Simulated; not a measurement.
Start of a relaxation of blue-P on blue-P on blue-P on blue-P on blue-P on blue-P (facing P atop P, which symmetry holds and which is mostly a maximum against sliding; blue-P a predicted or substrate-bound sheet, here free):

```yaml
crystal:
  lattice:
    - [3.25388, 0.00000, 0.00000]
    - [-1.62694, 2.81794, 0.00000]
    - [0.00000, 0.00000, 42.19000]
  atoms:
    - { symbol: P, position: [0.33333, 0.66667, 0.21332] }
    - { symbol: P, position: [0.66667, 0.33333, 0.24271] }
    - { symbol: P, position: [0.66667, 0.33333, 0.32211] }
    - { symbol: P, position: [0.00000, 0.00000, 0.35151] }
    - { symbol: P, position: [0.00000, 0.00000, 0.43091] }
    - { symbol: P, position: [0.33333, 0.66667, 0.46030] }
    - { symbol: P, position: [0.33333, 0.66667, 0.53970] }
    - { symbol: P, position: [0.66667, 0.33333, 0.56909] }
    - { symbol: P, position: [0.66667, 0.33333, 0.64849] }
    - { symbol: P, position: [0.00000, 0.00000, 0.67789] }
    - { symbol: P, position: [0.00000, 0.00000, 0.75729] }
    - { symbol: P, position: [0.33333, 0.66667, 0.78668] }
```

Computed with PBE+D3(BJ) (plane waves to 420 eV, PAW). No spin–orbit coupling. Its k-point mesh 12×12×1, Fermi–Dirac width 0.01 eV. A dipole correction is on.

Held fixed: the whole cell; free forces relaxed under 0.012 eV/Å.

**Question.** What does it relax into, and how much energy is released?

**Answer.** The energy falls by 0.261 eV, and the end keeps the start's space group P-3m1, but for small leftovers of the relaxation in the soft gaps between layers; the largest move of an atom within the cell is 1.274 Å (P12).

```yaml
crystal:
  lattice:
    - [3.25388, 0.00000, 0.00000]
    - [-1.62694, 2.81794, 0.00000]
    - [0.00000, 0.00000, 42.19000]
  atoms:
    - { symbol: P, position: [0.33333, 0.66667, 0.18323] }
    - { symbol: P, position: [0.66667, 0.33333, 0.21276] }
    - { symbol: P, position: [0.66667, 0.33333, 0.30399] }
    - { symbol: P, position: [0.00000, 0.00000, 0.33351] }
    - { symbol: P, position: [0.00000, 0.00000, 0.42480] }
    - { symbol: P, position: [0.33333, 0.66667, 0.45433] }
    - { symbol: P, position: [0.33333, 0.66667, 0.54571] }
    - { symbol: P, position: [0.66667, 0.33333, 0.57524] }
    - { symbol: P, position: [0.66667, 0.33333, 0.66634] }
    - { symbol: P, position: [0.00000, 0.00000, 0.69587] }
    - { symbol: P, position: [0.00000, 0.00000, 0.78734] }
    - { symbol: P, position: [0.33333, 0.66667, 0.81687] }
```
